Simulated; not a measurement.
We consider antifluorite Li₂Se, described by r²SCAN0 (PAW).

Settings: plane-wave cutoff 520 eV, 8×8×8 k mesh, Fermi–Dirac smearing 0.01 eV, scalar-relativistic PAW data made under PBE.

Cell (relaxed at this level):

```
CELL_PARAMETERS angstrom
      0.00000     2.98247     2.98247
      2.98247     0.00000     2.98247
      2.98247     2.98247     0.00000
ATOMIC_POSITIONS crystal
  Li 0.25000 0.25000 0.25000
  Li 0.75000 0.75000 0.75000
  Se 0.00000 0.00000 0.00000
```

What does this level give for the bulk modulus, band gap, smallest direct gap on the k points sampled and pressure derivative B′ of the bulk modulus?


* **bulk modulus**: 36.4 GPa
* **band gap**: 4.78 eV (on the SCF k mesh) (indirect)
* **smallest direct gap on the k points sampled**: 5.49 eV
* **pressure derivative B′ of the bulk modulus**: 3.9

Spin–orbit coupling is not included.

Static lattice: no zero-point or thermal effects.

It cost very roughly 11 core-minutes of CPU time.
